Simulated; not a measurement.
Terminations of the (0001) surface of wurtzite CdS (Cd plane on top), measured from the surface '2x2 with 2 H on 4 top atoms'. Atoms come from or go to: C: graphite, Cd: hcp Cd, F: ½ F2(g), H: ½ H2(g), In: tetragonal indium, N: ½ N2(g), S: ⅛ S8(g). ΔE is the energy of forming the row's surface from that one (negative: more stable at these reservoirs); the vacuum level's shift is aligned on the shared bottom. No zero-point or thermal terms. These are constructed structures in small cells; real faces may alloy, dewet or reconstruct in larger ones, and not all known structures of the face are among them. Slabs of about 14 Å with all that they carry, Fermi-Dirac smearing of 0.025 eV. Bottom of the slabs: H caps. Relaxed from the named starts with such symmetry as they have, on meshes of like density; energies extrapolated to zero smearing; no spin-orbit coupling, no U. Spin-polarised runs, if any, are marked in brackets, and their order is one that fits the cell; the others ran without spin. A dash marks a value that is undefined for that row (no clear gap, or no work function of a gapped slab) or was not read reliably on its mesh.

Computed with PBE (plane waves to 420 eV, PAW).

```
surface                                                                  atoms added per 1x1  ΔE per 1x1 (eV)  slab gap (eV)  shift of the vacuum level (eV)  work function (eV)
-----------------------------------------------------------------------  -------------------  ---------------  -------------  ------------------------------  ------------------
2x2 S adatom at T4 (1 S–S bonds broke)                                       -0.5 H, +0.25 S            -0.25           0.84                           -0.52                   –
CH3 on every top atom                                                           +1 C, +2.5 H              [?]              –                           -0.65                   –
2x2 with 1 H on 4 top atoms [spin start, no net moment]                              -0.25 H             0.07              –                           -1.27                   –
NH2 on every top atom (like top atoms buckled by 0.4 Å)                         +1.5 H, +1 N             0.04              –                           -2.49                3.76
2x2 S adatom at H3                                                           -0.5 H, +0.25 S            -0.31           1.04                           -0.63                   –
2x2 with 2 F on 4 top atoms (2 Cd–F bonds formed)                             +0.5 F, -0.5 H            -1.67           1.42                           -0.24                   –
H on every top atom                                                                   +0.5 H             1.02              –                            0.58                   –
S trimer, 2x2 (1 S–S bonds broke)                                            -0.5 H, +0.75 S            -0.46           0.67                            0.24                   –
2x2 Cd vacancy                                                              -0.25 Cd, -0.5 H            -0.15           1.47                           -1.18                   –
2x2 In adatom at H3 [spin, 0.8 μB a cell]                                   -0.5 H, +0.25 In             0.22              –                           -1.62                3.73
2x2 In adatom at T4 (1 Cd–In, 1 In–S bonds broke) [spin, 0.5 μB a cell]     -0.5 H, +0.25 In             0.20              –                           -1.50                3.47
2x2 S adatom at T1                                                           -0.5 H, +0.25 S             0.14              –                            1.21                   –
```

**Question.** What belongs in the gaps?

**Answer.** 
- CH3 on every top atom, ΔE per 1x1 (eV): 0.16
